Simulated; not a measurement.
The reference is FeSi (space group P2_13, No. 198; a = 4.431 Å; ferromagnetic).

Calculations: r2SCAN, PAW, 500 eV (scalar-relativistic without spin-orbit coupling).

Base values:

The pressure comes out as 0.0 GPa. The magnetic state comes out as ferromagnetic and the largest site moment is 1.20 μB.

The change: every lattice vector is shortened by 2.48 %, atoms relaxed at fixed cell.

**Question.** Estimate the effect on the largest internal atomic displacement.

**Answer.** The largest internal atomic displacement comes out as 0.019 Å.

**Question.** What happens to the pressure?

**Answer.** The pressure goes from zero to 20.3 GPa.

**Question.** Estimate the effect on the magnetic state.

**Answer.** The magnetic state remains ferromagnetic.

**Question.** Predict the new largest site moment.

**Answer.** The largest site moment shrinks by 0.09 μB, from 1.20 μB to 1.11 μB.

Real FeSi is a narrow-gap semiconductor without magnetic order at low temperature. The ferromagnetic metal here is the state reached from ferromagnetic starting moments with r2SCAN, and its energy was not compared with that of the non-magnetic state. The compressed cell carries an imposed strain. No phonon test of stability was made.
